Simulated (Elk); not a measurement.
## Input and output of a self-consistent single point for ZnS (R3m, 2 atoms in the cell) (Elk)

Method of the run: PBE, all-electron FP-LAPW, Elk's shipped species files, APW+lo basis with extra local orbitals in Elk.

The input file:

```
tasks
  0

xctype
  20

rgkmax
  7.5

gmaxvr
  16.0

nxlo
  2

lorbcnd
  .true.

rmtscf
  0.89

lmaxi
  3

swidth
  0.000734986

maxscl
  100

scale
  1.889726125

avec
    0.0000000000    2.7185250000    2.7185250000
    2.7185250000    0.0000000000    2.7185250000
    2.7185250000    2.7185250000    0.0000000000

atoms
  2
  'Zn.in'
  1
  0.0053090000  0.0053090000  0.0053090000    0.0 0.0 0.0
  'S.in'
  1
  0.2500000000  0.2500000000  0.2500000000    0.0 0.0 0.0

ngridk
  4 4 4
```

The program printed (abridged):

```
│ Elk code version 10.2.4 │

All units are atomic (Hartree, Bohr, etc.)

│ Ground-state run starting from atomic densities │

Lattice vectors :
   0.000000000       5.137267714       5.137267714
   5.137267714       0.000000000       5.137267714
   5.137267714       5.137267714       0.000000000

Unit cell volume      :    271.1606028
Brillouin zone volume :   0.9147723191

Muffin-tin inner radius fraction :   0.1000000000E-01

Nuclei treated as point charges

Species :    1 (Zn)
 parameters loaded from : Zn.in
 name : zinc
 nuclear charge    :   -30.00000000
 electronic charge :    30.00000000
 atomic mass :    119233.3129
 muffin-tin radius :    2.136000000
 number of radial points in muffin-tin :    497
 atomic positions (lattice), magnetic fields (Cartesian) :
   1 :   0.00000000  0.00000000  0.00000000    0.00000000  0.00000000  0.00000000

Species :    2 (S)
 parameters loaded from : S.in
 name : sulphur
 nuclear charge    :   -16.00000000
 electronic charge :    16.00000000
 atomic mass :    58450.91926
 muffin-tin radius :    1.958000000
 number of radial points in muffin-tin :    397
 atomic positions (lattice), magnetic fields (Cartesian) :
   1 :   0.24469100  0.24469100  0.24469100    0.00000000  0.00000000  0.00000000

Total number of atoms per unit cell :    2

Spin treatment :
 spin-unpolarised

Number of Bravais lattice symmetries :   48
Number of crystal symmetries         :    6
Crystal has no inversion symmetry
Complex Hermitian eigensolver will be used

k-point grid :      4     4     4
k-point offset :    0.000000000       0.000000000       0.000000000
k-point set is reduced with full crystal symmetry group
Total number of k-points :       20

Muffin-tin radius times maximum |G+k| :    7.500000000
 using average radius
Maximum |G+k| for APW functions       :    3.663898388
Maximum (1/2)|G+k|²                   :    6.712075698
Maximum |G| for potential and density :    16.00000000
 potential will be trimmed for |G| > 2 gkmax
Constant for pseudocharge density :    9
Radial integration step length :    4

G-vector grid sizes :     40    40    40
Number of G-vectors :    18883

Maximum angular momentum used for
 APW functions                      :    8
 outer part of muffin-tin           :    6
 inner part of muffin-tin           :    3

Total nuclear charge    :   -46.00000000
Total core charge       :    22.00000000
Total valence charge    :    24.00000000
Total excess charge     :    0.000000000
Total electronic charge :    46.00000000

Effective Wigner radius, rₛ :    1.120624337

Number of empty states         :    8
Total number of valence states :   20
Total number of core states    :   22

Conduction state local-orbitals added automatically
Total number of local-orbitals :  148

Exchange-correlation functional :     20     0     0
 Perdew-Burke-Ernzerhof, Phys. Rev. Lett. 77, 3865 (1996)
 gradient requirement :    1
 generalised gradient approximation (GGA)

Smearing type :    3
 Fermi-Dirac
Smearing width :   0.7349860000E-03
Effective electronic temperature (K) :    232.0902224

Mixing type :    3
 Broyden mixing, J. Phys. A: Math. Gen. 17, L317 (1984)

Kohn-Sham potential initialised from atomic data

│ Self-consistent loop started │
│ Loop number : 1 │
 total energy                :     -2196.16857711
│ Loop number : 2 │
 total energy                :     -2196.27140810
RMS change in Kohn-Sham potential (target) :   0.3367451653     (  0.1000000000E-05)
Absolute change in total energy (target)   :   0.1028309908     (  0.1000000000E-03)
│ Loop number : 3 │
 total energy                :     -2196.07293591
RMS change in Kohn-Sham potential (target) :   0.3286070543     (  0.1000000000E-05)
Absolute change in total energy (target)   :   0.1727644471     (  0.1000000000E-03)
│ Loop number : 4 │
 total energy                :     -2195.81267627
RMS change in Kohn-Sham potential (target) :   0.1940399426     (  0.1000000000E-05)
Absolute change in total energy (target)   :   0.3034507487     (  0.1000000000E-03)
│ Loop number : 5 │
 total energy                :     -2195.54861219
RMS change in Kohn-Sham potential (target) :   0.7742078048E-01 (  0.1000000000E-05)
Absolute change in total energy (target)   :   0.3399267667     (  0.1000000000E-03)
│ Loop number : 6 │
 total energy                :     -2195.49163193
RMS change in Kohn-Sham potential (target) :   0.2216050012E-01 (  0.1000000000E-05)
Absolute change in total energy (target)   :   0.1419619511     (  0.1000000000E-03)
│ Loop number : 7 │
 total energy                :     -2195.47839532
RMS change in Kohn-Sham potential (target) :   0.6433909200E-03 (  0.1000000000E-05)
Absolute change in total energy (target)   :   0.4872709214E-01 (  0.1000000000E-03)
│ Loop number : 8 │
 total energy                :     -2195.49373569
RMS change in Kohn-Sham potential (target) :   0.3784309866E-03 (  0.1000000000E-05)
Absolute change in total energy (target)   :   0.3158590242E-02 (  0.1000000000E-03)
│ Loop number : 9 │
 total energy                :     -2195.48771376
RMS change in Kohn-Sham potential (target) :   0.2378959067E-03 (  0.1000000000E-05)
Absolute change in total energy (target)   :   0.5232284083E-02 (  0.1000000000E-03)
│ Loop number : 10 │
 total energy                :     -2195.48080393
RMS change in Kohn-Sham potential (target) :   0.4861635039E-04 (  0.1000000000E-05)
Absolute change in total energy (target)   :   0.8217895973E-02 (  0.1000000000E-03)
│ Loop number : 11 │
 total energy                :     -2195.48117147
RMS change in Kohn-Sham potential (target) :   0.1503155192E-04 (  0.1000000000E-05)
Absolute change in total energy (target)   :   0.1686938193E-02 (  0.1000000000E-03)
│ Loop number : 12 │
 total energy                :     -2195.48088532
RMS change in Kohn-Sham potential (target) :   0.1685624909E-05 (  0.1000000000E-05)
Absolute change in total energy (target)   :   0.7078851822E-03 (  0.1000000000E-03)
│ Loop number : 13 │
 total energy                :     -2195.48083862
RMS change in Kohn-Sham potential (target) :   0.7240401463E-06 (  0.1000000000E-05)
Absolute change in total energy (target)   :   0.2236656678E-03 (  0.1000000000E-03)
│ Loop number : 14 │
 total energy                :     -2195.48081945
RMS change in Kohn-Sham potential (target) :   0.1764943221E-06 (  0.1000000000E-05)
Absolute change in total energy (target)   :   0.7509214856E-04 (  0.1000000000E-03)
Convergence targets achieved

│ Loop number : 15 │

Energies :
 Fermi                       :     0.150438273142
 sum of eigenvalues          :     -1253.30305010
 electron kinetic            :      2229.83592700
 core electron kinetic       :      2003.15317153
 Coulomb                     :     -4327.87827929
 Coulomb potential           :     -3356.76101034
 nuclear-nuclear             :     -257.122538119
 electron-nuclear            :     -4784.75047200
 Hartree                     :      713.994730829
 Madelung                    :     -2649.49777412
 xc potential                :     -126.377966758
 exchange                    :     -95.3882696717
 correlation                 :     -2.05019288881
 electron entropic           :    -0.156453378272E-11
 total energy                :     -2195.48081485

Density of states at Fermi energy :   0.1360562180E-06
 (states/Hartree/unit cell)

Estimated indirect band gap :   0.7047275380E-01
 from k-point      1 to k-point      1
Estimated direct band gap   :   0.7047275380E-01
 at k-point      1

Charges :
 core                        :    22.00000000
 valence                     :    24.00000000
 interstitial                :    3.824433708
 muffin-tins (core leakage)
  species :    1 (Zn)
   atom    1                 :    28.40401987     (  0.3945607677E-03)
  species :    2 (S)
   atom    1                 :    13.77154642     (  0.3469921472E-03)
 total in muffin-tins        :    42.17556629
 total calculated charge     :    45.98933709
 total charge                :    46.00000000
 error                       :   0.1066290780E-01

│ Self-consistent loop stopped │
```

The run converged in 15 iterations. The count includes the last loop, which Elk runs after its targets are met.

The starting cell has typed, rounded lattice constants, without a prior relaxation at this level. Its lattice was rescaled by up to half a per cent. One atom was moved a little off its site on purpose. Values depend on the basis (sphere radii, cutoffs, local orbitals), which need not be converged.
